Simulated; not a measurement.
## PBE against r2SCAN: Te, uniaxial strain ε_yy = +4.00 %

The parent structure is Te (space group P3_121, No. 152; a = 4.521 Å, c = 5.955 Å; made of chains). Axes: x lies along a and z along c of the hexagonal cell.

(Cell as relaxed with PBE.)

Levels (PAW, earlier PAW set): PBE (420 eV, no spin-orbit coupling); r2SCAN (500 eV, spin-orbit coupling left out).

Each level relaxes its own structure.

| base | PBE | r2SCAN |
|---|---|---|
| volume per atom | 35.14 Å³ | 36.44 Å³ |
| lattice parameter a | 4.521 Å | 4.624 Å |
| band gap | 0.23 eV | 0.54 eV |

One thing is altered: uniaxial strain ε_yy = +4.00 %, all other strain components held at zero, atoms relaxed at fixed cell.

```tsv
quantity	PBE	r2SCAN
stress (xx, yy, zz, yz, xz, xy; compression positive)	(-0.22, -0.78, -0.60, 0.25, 0.00, 0.00) GPa	[?]
largest internal atomic displacement	0.054 Å	[?]
shortest interatomic distance	2.865 Å	[?]
```

Task: What does r2SCAN give?

Result: 
- stress (xx, yy, zz, yz, xz, xy; compression positive), r2SCAN: (-0.19, -0.60, -0.55, 0.23, 0.00, 0.00) GPa
- largest internal atomic displacement, r2SCAN: 0.047 Å
- shortest interatomic distance, r2SCAN: 2.811 Å

PBE's largest internal atomic displacement lies 0.007 Å above r2SCAN's; PBE's shortest interatomic distance lies 0.054 Å above r2SCAN's (1.9 %). Neither level is exact; r2SCAN is the comparison here, not a measurement.

Spin-orbit coupling, missing from the scalar runs, can matter with Te. Whether these cells are dynamically stable was not tested. No dispersion term is included, though the crystal is made of layers, chains or molecules, so its spacings can come out too wide. The zero or small gap of Te can change with the level of theory.
